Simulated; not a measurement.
Start from CdTe in the rock salt structure (space group Fm-3m, No. 225; a = 6.000 Å; relaxed with 0.1 eV smearing). Axes: x, y, z lie along the cube axes.

Method: PBEsol, PAW, 420 eV (spin-orbit coupling left out).

Perturbation: a pure shear with ε_yz = ε_zy = -0.0148; the atoms relax in the strained cell.

Q: Estimate the effect on the energy relative to the base.

A: The energy rises by 1.3 meV/atom.

Q: What does the calculation give for the stress after the change?

A: The stress (xx, yy, zz, yz, xz, xy; compression positive) is (0.0, 0.0, 0.0, 0.5, 0.0, 0.0) GPa.

No phonon test of stability was made. All final runs are without spin polarisation. This is not the structure that CdTe has at room temperature and ambient pressure.
